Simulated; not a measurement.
Consider Pb in the fcc (Cu type) structure (space group Fm-3m, No. 225; a = 5.034 Å). Axes: x, y, z lie along the cube axes.

All numbers come from DFT with PBE, PAW potentials and a 420 eV plane-wave cutoff, scalar-relativistic without spin-orbit coupling, earlier PAW set.

For the base:

The shortest interatomic distance comes out as 3.560 Å and the band gap is zero.

The change: a free-standing slab of 7 layers (7 atoms, 1 a layer) is cut normal to [111], with 15 Å of vacuum and the in-plane cell held at bulk.

**Question.** Predict the new shortest interatomic distance.

**Answer.** The shortest interatomic distance shrinks by 0.1505 Å to 3.409 Å.

**Question.** Predict the new band gap.

**Answer.** The band gap remains zero.

**Question.** Estimate the effect on the excess energy per area of both faces.

**Answer.** The excess energy per area of both faces (slab less bulk energy over the cell's area: twice a surface energy) is 0.5 J/m² (uncertain by up to 0.1 J/m²).

**Question.** Predict the new change of the spacing d12 from its bulk value of 2.906 Å.

**Answer.** The change of the spacing d12 from its bulk value of 2.906 Å amounts to -6.4 %.

The excess energy carries the mismatch between the slab's and the bulk's meshes. Whether these cells are dynamically stable was not tested.
